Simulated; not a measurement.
Consider interstitial Cu in spinel MgAl2O4, charge state +1. The step: several atoms move together, Cu the farthest; the atom moves 1.10 Å along (0.00, -0.10, 0.10) of the unit cell; the moving atom starts with neighbours Al at 2.24; 2 O at 1.82 Å and ends with Al at 2.24; 2 O at 1.82 Å. A PBE band (plane-wave PAW, the Γ point alone, 56 host sites, 42 SCF runs with any check of the saddle's order, static, no finite-size correction) gives a forward barrier of 0.19 eV. The saddle point's order was not checked, and it lies on a symmetry element of the cell, where a band can be held. The charge state is imposed; whether it is stable for some Fermi level was not computed. Sites that were not tried may lie lower.

Single points at the band's start and saddle point can refine it. Rough cost of one point, in units of the band's mean SCF on the same machine:

| Level | Cost of one point |
|---|---|
| PBE, a 2×2×2 k-point mesh shifted by half a step | about 7 |
| r2SCAN at 500 eV, the Γ point alone | about 4 |

Task: Which of these move the barrier by more than 0.1 eV, and how far does each move it?

Result: Not one does. PBE, a 2×2×2 k-point mesh shifted by half a step: -0.02 eV; r2SCAN at 500 eV, the Γ point alone: 0.00 eV. Each functional is compared with PBE at the same k-points.

The program is a first-principles code.
